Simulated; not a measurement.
BaF2 (Pnma, No. 62, 12 atoms in the cell; start mp-555585; a measured phase of this formula has another space group) was calculated with HSE06+SOC (plane waves, PAW).

Numerical settings: plane-wave cutoff 460 eV, 4×6×4 k mesh (along the axes of the cell as run), Fermi–Dirac smearing 0.01 eV, PAW data made under PBE.

Cell (relaxed with PBEsol):

Space group Pnma (No. 62); a = 6.644 Å, b = 4.013 Å, c = 7.858 Å, α = 90.00°, β = 90.00°, γ = 90.00°

```json
[
 {"atom": "Ba", "site": "4c", "symmetry": ".m.", "x": "0.2498", "y": "0.7500", "z": "0.1145"},
 {"atom": "F", "site": "4c", "symmetry": ".m.", "x": "0.0278", "y": "0.2500", "z": "0.3330"},
 {"atom": "F", "site": "4c", "symmetry": ".m.", "x": "0.1412", "y": "0.2500", "z": "0.9297"}
]
```

### Question
Predict the band gap.

### Answer

* **band gap**: 9.16 eV (on the SCF k mesh) (direct)

Note: cell and atoms aren't relaxed at this level (largest force component 0.03 eV/Å, pressure 2.4 GPa).

It cost roughly 2.5 core-hours of CPU time.

A start named mp-… is a Materials Project structure, which need not be a measured phase.
